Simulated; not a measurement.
Consider CoSi (space group P2_13, No. 198; non-magnetic).

```xyz
8
Lattice="4.4311 0.0000 0.0000 0.0000 4.4311 0.0000 0.0000 0.0000 4.4311" Properties=species:S:1:pos:R:3 pbc="T T T"
Co     0.6426     0.6426     0.6426
Co     2.8582     1.5730     3.7885
Co     3.7885     2.8582     1.5730
Co     1.5730     3.7885     2.8582
Si     3.7361     3.7361     3.7361
Si     1.5206     2.9105     0.6950
Si     0.6950     1.5206     2.9105
Si     2.9105     0.6950     1.5206
```

Cartesian axes are those of the cell as printed.

Method: PBE (PAW; 420 eV plane waves; without spin-orbit coupling), earlier PAW set.

Strains are applied to the cell and any free atomic positions relax; under biaxial strain the out-of-plane vector relaxes too.

One change was made to it. Results:

```json
[
 {"quantity": "energy relative to the base (free energy F)", "base": "0 meV/atom", "after": "+8.2 meV/atom"},
 {"quantity": "pressure (mean of the normal stresses, compression positive)", "base": "0.0 GPa", "after": "0.3 GPa"}
]
```

Task: Which of these changes matches the shifts?
(A) tensor shear ε_xz = +2.24 %
(B) uniaxial strain ε_zz = −4.59 %
(C) biaxial strain +1.30 %, plane normal [001], relaxed out of plane

Result: A, tensor shear ε_xz = +2.24 %. For comparison, the energy relative to the base in the other runs: uniaxial strain ε_zz = −4.59 % gives +31 meV/atom; biaxial strain +1.30 %, plane normal [001], relaxed out of plane gives +4.4 meV/atom.

Whether these cells are dynamically stable was not tested. Seeded moments were not kept for the base. The final runs are not spin-polarised.
